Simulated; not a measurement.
Partial pair distribution functions of a relaxed model of amorphous alumina (Al32O48), broadened by 0.06 Å; density 3.00 g/cm³. Method: PBE, scalar-relativistic without spin-orbit coupling (plane waves to 420 eV, PAW).

A CHGNet melt-quench gave the starting glass, which DFT then relaxed. O atoms were pushed apart under 1.9 Å during the dynamics, to hinder bonds among them. The hot cell started wider than the set density and was brought back towards it in steps. It is the lowest in DFT energy of 2 quenches. It is a model cell: composition and starting density were chosen by hand, and all elements were melted together. No dispersion term was used. A short ab initio anneal came between quench and relaxation. Its density started from a set value of 3.05 and ended at 3.00 g/cm³. Cooling (nominally 83 K/ps over its main leg) ran many orders faster than in experiment, which tends to leave more defects and strain. One small periodic cell is one sample of the glass; other quenches scatter about these values. The volume was free in the relaxation, at fixed shape. Stress components on the final sampling reach 4.1 GPa.

| r (Å) | g Al-O | g Al-Al | g O-O |
|---|---|---|---|
| 1.50 | 0.00 | 0.00 | 0.00 |
| 1.60 | 0.23 | 0.00 | 0.00 |
| 1.70 | 3.50 | 0.00 | 0.00 |
| 1.80 | 8.47 | 0.00 | 0.00 |
| 1.90 | 5.40 | 0.00 | 0.00 |
| 2.00 | 1.61 | 0.00 | 0.00 |
| 2.10 | 0.40 | 0.00 | 0.00 |
| 2.20 | 0.22 | 0.00 | 0.01 |
| 2.30 | 0.07 | 0.01 | 0.11 |
| 2.40 | 0.05 | 0.12 | 0.58 |
| 2.50 | 0.18 | 0.17 | 1.54 |
| 2.60 | 0.11 | 0.49 | 1.73 |
| 2.70 | 0.13 | 0.97 | 2.36 |
| 2.80 | 0.26 | 1.26 | 3.03 |
| 2.90 | 0.33 | 1.37 | 2.74 |
| 3.00 | 0.36 | 2.26 | 2.19 |
| 3.10 | 0.51 | 2.90 | 1.47 |
| 3.20 | 0.62 | 2.84 | 1.05 |
| 3.30 | 0.52 | 2.66 | 0.90 |
| 3.40 | 0.90 | 1.87 | 0.79 |
| 3.50 | 1.14 | 1.25 | 0.62 |
| 3.60 | 1.44 | 0.76 | 0.70 |
| 3.70 | 1.44 | 0.42 | 0.59 |
| 3.80 | 1.21 | 0.23 | 0.60 |
| 3.90 | 1.15 | 0.16 | 0.55 |
| 4.00 | 1.28 | 0.28 | 0.47 |
| 4.10 | 1.55 | 0.34 | 0.57 |
| 4.20 | 1.63 | 0.59 | 0.55 |
| 4.30 | 1.48 | 0.78 | 0.64 |
| 4.40 | 1.47 | 0.89 | 0.73 |
| 4.50 | 1.41 | 0.98 | 0.84 |
| 4.60 | 1.20 | 0.84 | 0.97 |
| 4.70 | 0.91 | 0.99 | 0.99 |
| 4.80 | 0.81 | 0.96 | 1.22 |

Within 2.32 Å each Al has 4.50 O neighbours on average.
